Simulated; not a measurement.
Consider the following.

```xyz
12
Lattice="4.9797 0.0199 0.0000 0.0199 4.9797 0.0000 0.0000 0.0000 6.9166" Properties=species:S:1:pos:R:3 pbc="T T T"
Si     1.5100     1.5100     0.0000
Si     4.0018     0.9978     5.1875
Si     0.9978     4.0018     1.7292
Si     3.4896     3.4896     3.4583
O      1.1843     0.5492     1.2543
O      3.6875     1.9611     3.9322
O      1.3121     3.0385     0.4739
O      3.8153     4.4504     4.7127
O      4.4504     3.8153     2.2040
O      1.9611     3.6875     2.9845
O      3.0385     1.3121     6.4428
O      0.5492     1.1843     5.6623
```

No spin polarisation.

Calculations: r2SCAN, PAW, 500 eV (spin-orbit coupling left out), earlier PAW set. Γ-centred 6×6×4 mesh, Fermi–Dirac width 0.05 eV.

**Question.** Predict the band gap and pressure.

**Answer.** The band gap is 6.35 eV and the pressure (mean of the normal stresses, compression positive) comes out as 0.02 GPa.

The cells carry an imposed strain or load. No phonon test of stability was made. The cell was made from SiO2 (space group P4_12_12, No. 92) by this change: tensor shear ε_xy = +0.40 %.
